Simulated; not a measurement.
YN: response to strain

The parent structure is YN in the rock salt structure (space group Fm-3m, No. 225; a = 4.906 Å). Axes: x, y, z lie along the cube axes.

Strains are applied to the cell and any free atomic positions relax; under biaxial strain the out-of-plane vector relaxes too.

The values are results of Kohn–Sham DFT with the PBE functional, run with PAW and 420 eV plane waves, scalar-relativistic without spin-orbit coupling, not measurements.

Notes on the quantities. in-plane stress: mean in-plane stress (compression positive).

```tsv
case	in-plane stress	volume per atom	gap character
base	–	14.76 Å³	–
biaxial strain −3.00 %, plane normal [001], relaxed out of plane	–	14.12 Å³	–
biaxial strain −1.50 %, plane normal [001], relaxed out of plane	+5.8 GPa	14.44 Å³	indirect, Γ → X
biaxial strain −0.50 %, plane normal [001], relaxed out of plane	+1.8 GPa	[?]	indirect, Γ → X
biaxial strain +0.50 %, plane normal [001], relaxed out of plane	[?]	14.87 Å³	indirect, Γ → M
biaxial strain +1.00 %, plane normal [001], relaxed out of plane	-3.3 GPa	14.98 Å³	indirect, Γ → M
biaxial strain +1.50 %, plane normal [001], relaxed out of plane	-4.8 GPa	15.09 Å³	indirect, Γ → M
biaxial strain +2.00 %, plane normal [001], relaxed out of plane	-6.2 GPa	15.20 Å³	indirect, Γ → M
biaxial strain +2.50 %, plane normal [001], relaxed out of plane	-7.5 GPa	15.31 Å³	indirect, Γ → M
biaxial strain +3.00 %, plane normal [001], relaxed out of plane	-8.7 GPa	15.43 Å³	indirect, Γ → M
```

### Question
Fill in the withheld entries from the trend.

### Answer

- biaxial strain −0.50 %, plane normal [001], relaxed out of plane, volume per atom: 14.65 Å³
- biaxial strain +0.50 %, plane normal [001], relaxed out of plane, in-plane stress: -1.7 GPa

No phonon test of stability was made. All final runs are without spin polarisation. Labels are those of the standard path for the cell's own space group.
